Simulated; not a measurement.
Functionals compared on the (0001) surface of alpha quartz (every outer O closed by H; a constructed slab, bottom: O), in the program (plane waves, PAW). The structure was relaxed with PBE; the other rows are single points on it. Cutoff 420 eV (500 eV for r2SCAN).

Host crystal: alpha quartz, with a band gap (PBE, scalar-relativistic without spin-orbit coupling).

Set-up: 21 atoms, 9.4 Å thick at the start with caps and adatoms (thin: gaps and levels are the slab's own); mesh 5x5x1; 0.01 eV smearing; dipole correction on; 10 atoms held, the rest relaxed; no symmetry held; no spin, no spin-orbit, no U. These notes are the PBE run's.

| functional | gap of the slab on its k-mesh (eV) | highest filled level below the top vacuum level (eV) | rough cost of the single point |
|---|---|---|---|
| PBE | 5.54 | 7.92 | – |
| RPBE | 5.68 | 7.82 | very roughly 40 core-seconds |
| r2SCAN | 6.22 | 8.34 | about 90 core-seconds (a rough figure) |

The program is a code for electronic structure.
